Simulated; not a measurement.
## AlHO2: pressure series

The reference is AlHO2 (space group Cmc2_1, No. 36; a = 2.869 Å, b = 11.883 Å, c = 3.715 Å; layered, stacked along the Cartesian x axis).

Cell and atoms are relaxed at each pressure.

Levels (PAW): PBEsol (420 eV, scalar-relativistic without spin-orbit coupling); HSE06 (420 eV, no spin-orbit coupling).

Band gaps by level, all at the geometries relaxed with PBEsol:

```json
[
 {"case": "base", "PBEsol": "5.40 eV", "HSE06": "7.32 eV"},
 {"case": "pressure −2 GPa", "PBEsol": "5.25 eV", "HSE06": "7.15 eV"},
 {"case": "pressure 0.3 GPa", "PBEsol": "5.43 eV", "HSE06": "7.34 eV"},
 {"case": "pressure 0.7 GPa", "PBEsol": "5.45 eV", "HSE06": "7.38 eV"},
 {"case": "pressure 3 GPa", "PBEsol": "5.61 eV", "HSE06": "___"},
 {"case": "pressure 5 GPa", "PBEsol": "5.75 eV", "HSE06": "7.69 eV"},
 {"case": "pressure 10 GPa", "PBEsol": "6.05 eV", "HSE06": "___"}
]
```

What belongs in the blanks?


- pressure 3 GPa, HSE06: 7.55 eV
- pressure 10 GPa, HSE06: 8.03 eV

Single points use the geometry relaxed with PBEsol. HSE06 gaps are upper bounds (no full band path). Load acts through the strain it causes; cell and atoms are relaxed under it. Stability against distortions was not tested. Competing high-pressure phases were not computed. No dispersion term is included in the PBEsol runs.
